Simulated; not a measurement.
**AlN, response to strain**

Consider AlN in the zinc blende structure (space group F-43m, No. 216).

```
AlN
1.0
    0.00000     2.18887     2.18887
    2.18887     0.00000     2.18887
    2.18887     2.18887     0.00000
Al N
1 1
Direct
  0.00000   0.00000   0.00000
  0.25000   0.25000   0.25000
```

Cartesian axes are those of the cell as printed.

Strains are applied to the cell and any free atomic positions relax; under biaxial strain the out-of-plane vector relaxes too.

All numbers come from plane-wave PAW DFT at the PBEsol level (unnamed code 420 eV), no spin-orbit coupling.

| biaxial strain, plane normal [111], relaxed out of plane (%) | band gap (eV) |
|---|---|
| -2.5 | 3.07 |
| -2.08 | 3.10 |
| -1.67 | ? |
| -1.25 | 3.14 |
| -0.83 | 3.16 |
| -0.42 | 3.18 |
| 0 | 3.19 |

Question: Fit E_g = E₀ + Dε (ε in %) to the rows shown and predict the withheld row.

Answer: Least squares on the printed values gives E₀ = 3.20 eV, D = 48.3 meV per % of strain (largest residual 0.01 eV); this predicts 3.12 eV, and the run gives 3.12 eV, in agreement.

Stability against distortions was not tested. This is not the structure that AlN has at room temperature and ambient pressure.
